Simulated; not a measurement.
# SrHfO3: pressure series

Take SrHfO$_{3}$ (space group I4/mcm, No. 140; a cell from a computed database, its experimental status unchecked) as the base.

```yaml
crystal:
  lattice:
    - [-2.85713, 2.85713, 4.13564]
    - [2.85713, -2.85713, 4.13564]
    - [2.85713, 2.85713, -4.13564]
  atoms:
    - { symbol: Sr, position: [0.25000, 0.75000, 0.50000] }
    - { symbol: Sr, position: [0.75000, 0.25000, 0.50000] }
    - { symbol: Hf, position: [0.50000, 0.50000, 0.00000] }
    - { symbol: Hf, position: [0.00000, 0.00000, 0.00000] }
    - { symbol: O, position: [0.69257, 0.19257, 0.88514] }
    - { symbol: O, position: [0.30743, 0.80743, 0.11486] }
    - { symbol: O, position: [0.19257, 0.30743, 0.50000] }
    - { symbol: O, position: [0.80743, 0.69257, 0.50000] }
    - { symbol: O, position: [0.75000, 0.75000, 0.00000] }
    - { symbol: O, position: [0.25000, 0.25000, 0.00000] }
```

Cell and atoms are relaxed at each pressure.

The values are results of Kohn–Sham DFT with the PBEsol functional, run with PAW and 420 eV plane waves, no spin-orbit coupling, not measurements.

Two rows of this table had their results exchanged by mistake.

| pressure | volume per atom (Å³) | shortest distance (Å) | band gap |
|---|---|---|---|
| pressure −2 GPa | 13.68 | 2.074 | 4.07 eV |
| pressure −1 GPa | 13.59 | 2.071 | 4.08 eV |
| pressure 1.8 GPa | 13.36 | 2.063 | 4.10 eV |
| pressure 4.2 GPa | 13.17 | 2.056 | 4.11 eV |
| pressure 9 GPa | 12.83 | 2.043 | 4.13 eV |
| pressure 18 GPa | 12.30 | 2.018 | 4.15 eV |
| pressure 30 GPa | 10.69 | 1.939 | 4.03 eV |
| pressure 45 GPa | 11.15 | 1.962 | 4.09 eV |
| pressure 60 GPa | 11.72 | 1.991 | 4.13 eV |

Problem. Which two?

Solution. The rows for pressure 30 GPa and pressure 60 GPa: the volume has to fall steadily with pressure, so 11.72 Å³ belongs to pressure 30 GPa and 10.69 Å³ to pressure 60 GPa.

With Hf present, leaving out spin-orbit coupling can change the band edges. Load acts through the strain it causes; cell and atoms are relaxed under it. No phonon test of stability was made. Competing high-pressure phases were not computed.
